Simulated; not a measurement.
Amorphous Si80O40, 120 atoms at 2.25 g/cm³, one PBE-relaxed geometry, zone centre. Methods: PBE, scalar-relativistic without spin-orbit coupling; r2SCAN, scalar-relativistic without spin-orbit coupling. Plane waves to 420 eV (r2SCAN 500 eV). The usual formal charges leave 240 electrons over, so the level spacing at the Fermi energy parts defect or band states and needn't be the band gap. At PBE the levels at the filled edge of the gap are localised (band-tail or defect states), and the nearest spread-out levels lie 0.8 eV apart at the zone centre. The higher rungs were started with moments on some atoms, which died out.

Preparation: random packing, a CHGNet melt and quench, and a DFT relaxation. O atoms were pushed apart under 1.9 Å during the dynamics, to hinder bonds among them. The hot cell started wider than the set density and was brought back towards it in steps. It is the lowest in DFT energy of 4 quenches. It is a model cell: composition and starting density were chosen by hand, and all elements were melted together. No dispersion term was used. Its density started from a set value of 2.21 and ended at 2.25 g/cm³. Cooling (nominally 150 K/ps over its main leg) ran many orders faster than in experiment, which tends to leave more defects and strain. One small periodic cell is one sample of the glass; other quenches scatter about these values. Volume and shape were free in the relaxation. On a 2×2×2 Γ-centred mesh force components of up to 0.17 eV/Å stay, since the relaxation ran on the zone centre alone.

The relaxation ran on the zone centre alone. At PBE the level spacing at the Fermi energy is 0.45 eV on a 2×2×2 Γ-centred mesh, and the spacing at the zone centre alone 0.50 eV.

Task: What zone-centre spacing does r2SCAN give, roughly?

Result: 0.58 eV (+0.08 eV against PBE).

The highest filled and the lowest empty state spread over these numbers of atoms (participation numbers): PBE: 16.0 and 46.3; r2SCAN: 13.9 and 44.3.
